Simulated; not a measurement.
The reference is Pd in the fcc (Cu type) structure (space group Fm-3m, No. 225; a = 3.943 Å). Axes: x, y, z lie along the cube axes.

Structures relaxed with PBE, spin-orbit coupling left out.

Base:

Simulated powder pattern, Mo Kα, λ = 0.71073 Å (kinematic, ideal powder, no thermal factors, no anomalous dispersion; the 10 strongest lines at most, above 2 %, up to 2θ = 40°):

```tsv
2θ (°)	I/Imax (%)	hkl
17.96	100	(111)
20.77	50	(200)
29.54	33	(220)
34.79	39	(311)
36.39	11	(222)
```

Perturbation: biaxial strain +4.55 %, plane normal [001], relaxed out of plane (Cartesian); in-plane vectors clamped, the third vector and the atoms free.

Problem. Where do the lines fall after the change?

Solution. 
Simulated powder pattern, Mo Kα, λ = 0.71073 Å (kinematic, ideal powder, no thermal factors, no anomalous dispersion; the 10 strongest lines at most, above 2 %, up to 2θ = 40°):

```csv
2θ (°),I/Imax (%),hkl
17.94,100,(111)
19.86,37,(200)
22.42,13,(002)
28.23,13,(220)
30.12,21,(202)
33.65,29,(311)
36.34,11,(222)
36.84,11,(113)
```

The indices refer to the base's conventional cell; one index is shown for lines that coincide. The space group is now I4/mmm (No. 139).

Stability against distortions was not tested. All final runs are without spin polarisation.
